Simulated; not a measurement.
A self-consistent single point of SnS (F-43m, 2 atoms in the cell) with the unnamed code.

Level of theory: PBEsol with spin-orbit coupling, PAW files made with PBE (plane waves; the unnamed code).

```
SnS
1.0
    0.00000     3.26514     3.26514
    3.26514     0.00000     3.26514
    3.26514     3.26514     0.00000
Sn S
1 1
Direct
  0.00000   0.00000   0.00000
  0.75000   0.75000   0.75000
```

Reference input (self-consistent single point, DFT, PBEsol, plane waves, PAW files made with PBE): basis.ecutwfc = 420 eV; kpoints.mp_grid.grid = 5 5 5; hamiltonian.xc = pbesol; hamiltonian.pseudopotentials = {kind: paw} (the program's default PAW files); scf.occupations.method = gaussian; scf.occupations.width = 0.1 eV. This run's input differs from it in these lines:

Unnamed-code input:
```diff
@@ -17,3 +17,6 @@
     paw: { folder: ./paw }
-    kind: paw
+    kind: paw_fr
+magnetization:
+  noncollinear: true
+  spin_orbit: true
 scf:
```

Output, abridged:

```
SCF iter   1: F=—  HF=-6837.142797 eV  |F-HF|=—  |Δ(HF+E_count)|=         —  Δρ=1.78e-2  dr2=4.52e-1  dr2_m=0.00e0 (ungated)  ethr=3.10e-3  |M|=0.00e0 ∫|m|=0.00e0 μB  |m|>n=0.0e0 m-floor=0.0e0 τ_xc=0.0e0  β_m=0.30  ⟨swp⟩=9.7  Hψ=1760  notcnv=0  defer=2
all-band conjugate gradients solve this SCF's bands
preconditioner: auto → none
   [... lines left out ...]
SCF iter   6: F=—  HF=-6837.030750 eV  |F-HF|=—  |Δ(HF+E_count)|=   1.31e-5  Δρ=2.76e-5  dr2=5.33e-7  dr2_m=0.00e0 (ungated)  ethr=7.50e-8  |M|=0.00e0 ∫|m|=0.00e0 μB  |m|>n=0.0e0 m-floor=0.0e0 τ_xc=0.0e0  β_m=0.77  ⟨swp⟩=2.0  Hψ=350  notcnv=0  defer=20
SCF iter   7: F=-6837.030750 eV  HF=-6837.030750 eV  |F-HF|=1.86e-9  |Δ(HF+E_count)|=   9.51e-8  Δρ=2.52e-6  dr2=5.49e-9  dr2_m=0.00e0 (ungated)  ethr=5.00e-10  |M|=0.00e0 ∫|m|=0.00e0 μB  |m|>n=0.0e0 m-floor=0.0e0 τ_xc=0.0e0  ⟨swp⟩=12.0  Hψ=1365  notcnv=0
SCF 1 converged in 7 iterations: F = -6837.030750 eV  dr2 = 5.49e-9
Magnetization: |M| = 0.0000 μB,  M = (+0.0000, +0.0000, +0.0000) μB
Absolute magnetization: 0.0000 μB (∫|m|)
  site 0: m = (+0.0000, +0.0000, +0.0000) μB, |m| = 0.0000 μB  (R = 1.17 Å)
  site 1: m = (+0.0000, +0.0000, +0.0000) μB, |m| = 0.0000 μB  (R = 1.17 Å)
Free energy (F): -6837.030750 eV
Internal energy: -6837.030643 eV  (E = F + TS)
E sigma→0 (E₀):  -6837.030697 eV
Entropy (-TS):   -0.000107 eV (-0.054 meV/atom)
Fermi energy:    4.704670 eV
--- Forces (eV/Å), atoms counted from 1 ---
  atom   1  Sn     0.00000000     0.00000000     0.00000000
  atom   2  S     -0.00000000     0.00000000     0.00000000
--- Stress (GPa, compression-positive) ---
       -1.792532      -0.000000      -0.000000
       -0.000000      -1.792532       0.000000
       -0.000000       0.000000      -1.792532
  P = ⅓ Tr σ = -1.7925 GPa (-17.925 kbar)
  The stress holds the Pulay correction. Without it, at fixed plane waves, as pw.x and ABINIT print it: P = -1.8055 GPa
```

The run converged in 7 iterations. Against the reference run the pressure moves little (-1.78 to -1.79 GPa).

The starting cell comes from a database of computed structures (which also holds hypothetical and non-ambient phases and stackings), without a prior relaxation at this level. The unnamed code's pressure includes its estimate of the finite-basis (Pulay) stress. A gap is left out here, as mesh or smearing make it unsure.
